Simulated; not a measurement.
## ZnGeP2, response to strain

Consider ZnGeP₂ in the chalcopyrite structure (space group I-42d, No. 122).

```xyz
8
Lattice="-2.7121 2.7121 5.3549 2.7121 -2.7121 5.3549 2.7121 2.7121 -5.3549" Properties=species:S:1:pos:R:3 pbc="T T T"
Zn     0.0000     0.0000     0.0000
Zn     0.0000     2.7121     2.6774
Ge     0.0000     0.0000     5.3549
Ge     2.7121     0.0000     2.6774
P      1.3471     1.3561     6.6936
P      1.3561    -1.3471     4.0161
P      1.3651     1.3561     1.3387
P      1.3561     4.0592    -1.3387
```

Cartesian axes are those of the cell as printed.

Strains are applied to the cell and any free atomic positions relax; under biaxial strain the out-of-plane vector relaxes too.

Calculations: plane-wave PAW DFT at the PBEsol level (unnamed code 420 eV), no spin-orbit coupling.

```tsv
change	width of the top valence band	electron mass	gap character
base	1.50 eV	–	indirect, Γ → M–S (33 % along)
biaxial strain +0.75 %, plane normal [001], relaxed out of plane	1.54 eV	–	indirect, Γ → k = (0, 0.111, 0.444) in the run's primitive reciprocal basis
biaxial strain +1.50 %, plane normal [001], relaxed out of plane	1.57 eV	1.4 mₑ along k, 0.24 mₑ across (off the special points)	indirect, Γ → Γ–M (25 % along)
biaxial strain +2.25 %, plane normal [001], relaxed out of plane	1.60 eV	1.3 mₑ along k, 0.24 mₑ across (off the special points)	indirect, Γ → Γ–M (25 % along)
biaxial strain +3.00 %, plane normal [001], relaxed out of plane	1.62 eV	1.4 mₑ along k, 0.23 mₑ across (off the special points)	indirect, Γ → Γ–M (40 % along)
```

Masses are band curvatures over ±0.01 Å⁻¹ around the edge. Along k means along the line from Γ to the band edge. Whether these cells are dynamically stable was not tested.
